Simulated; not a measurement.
BAs (zinc blende, F-43m), quasi-harmonic approximation with the program, PBE functional, plane-wave PAW. Dynamical quadrupoles are not included, which affects long acoustic waves in this non-centrosymmetric crystal.

```tsv
T (K)	α_L (10⁻⁶/K)	C_P (J/mol/K)	bulk modulus B_T (GPa)	γ
50	0.3	___	129	0.48
100	1.2	13.2	129	0.57
200	3.0	26.2	128	0.74
500	6.2	43.6	125	0.91
700	6.9	46.9	123	0.94
750	7.0	47.4	122	0.94
900	___	48.5	121	0.95
950	7.4	48.8	120	0.95
```

Task: Some entries are withheld; supply them.

Result: 
- 50, C_P (J/mol/K): 3.6
- 900, α_L (10⁻⁶/K): 7.3

The crystal is held in this phase throughout; melting and phase transitions are not modelled.
